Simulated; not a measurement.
A bare MgO wire along [100], square section, 8 atoms a period, relaxed period 3.882 Å, atoms relaxed at each strain.

```
strain  energy (meV a period)  axial force (nN)
------  ---------------------  ----------------
-0.015                  +31.3             -1.77
+0.015                  +28.4             +1.51
```

Level of theory: PBE (plane waves to 420 eV, PAW). Mesh 1×1×8. No spin polarisation. One-dimensional cell, images about 11 Å apart. An idealised model, cut from the bulk lattice. It keeps the symmetry and period of its start, so it need not be a minimum against all distortions. Buckling under compression is shut out by symmetry and the short period. Energies are free energies at a Fermi–Dirac width of 0.02 eV, from the unstrained cell.

**Question.** Work out the axial stiffness dF/dε in two ways.

**Answer.** From the forces: (+1.51 − (-1.77))/0.030 = 109 nN. From the energies: (E₊ + E₋)/(ε² c) = 0.0597 eV/(0.015² × 3.882 Å) = 68.3 eV/Å = 109 nN. The two agree to within 1 %.
